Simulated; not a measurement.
System: BPO4 (I-4, No. 82). Method: G0W0@PBEsol+SOC (plane waves, hard PAW, contour deformation, complete-basis limit, spin–orbit shift from PBEsol).

Settings: largest k mesh 8×8×8 (not extrapolated in the mesh).

Cell (relaxed with PBEsol):

```cif
data_BO4P
_chemical_formula_sum 'B1 P1 O4'
_space_group_name_H-M_alt 'P 1'
_space_group_IT_number 1
_cell_length_a 4.54936
_cell_length_b 4.54936
_cell_length_c 4.54936
_cell_angle_alpha 122.478
_cell_angle_beta 122.478
_cell_angle_gamma 85.758
loop_
_space_group_symop_operation_xyz
  'x, y, z'
loop_
_atom_site_label
_atom_site_type_symbol
_atom_site_fract_x
_atom_site_fract_y
_atom_site_fract_z
_atom_site_occupancy
B1 B 0.25000 0.75000 0.50000 1
P1 P 0.00000 0.00000 0.00000 1
O1 O 0.26497 0.38624 0.39722 1
O2 O 0.61376 0.01098 0.87873 1
O3 O 0.98902 0.86775 0.60278 1
O4 O 0.13225 0.73503 0.12127 1
```

Q: Give the computed band gap.

A: 
- band gap = 10.73 eV

Note: spin–orbit coupling enters as the shift of the gap found with a semilocal functional.
